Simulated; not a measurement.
Effect of tensor shear ε_xy = +1.67 % on CsPbCl3

Take CsPbCl₃ in the cubic perovskite structure (space group Pm-3m, No. 221; a = 5.736 Å) as the base. Axes: x, y, z lie along the cube axes.

One thing is altered: a pure shear with ε_xy = ε_yx = 0.0167, atoms relaxed at fixed cell.

Level of theory: PBE, PAW, cutoff 420 eV, no spin-orbit coupling. Γ-centred 6×6×6 mesh, Fermi–Dirac width 0.05 eV.

Volume per atom: 37.73 Å³ (base 37.74 Å³)
Space group: Cmmm (No. 65) (base Pm-3m (No. 221))
Shortest interatomic distance: 2.868 Å (base 2.868 Å)
Energy relative to the base (free energy F): +0.7 meV/atom
Pressure (mean of the normal stresses, compression positive): 0.00 GPa (base 0.00 GPa)
Band gap: 2.15 eV (base 2.21 eV)
Gap character: direct at T
Stress (xx, yy, zz, yz, xz, xy; compression positive): (0.00, 0.00, 0.00, 0.00, 0.00, -0.17) GPa

With Pb present, leaving out spin-orbit coupling can change the band edges. The cells carry an imposed strain or load. No phonon test of stability was made. Many cubic perovskites are stable only at high temperature; tilts and polar distortions were not tested. This is not the structure that CsPbCl3 has at room temperature and ambient pressure. Labels are those of the standard path for the cell's own space group.
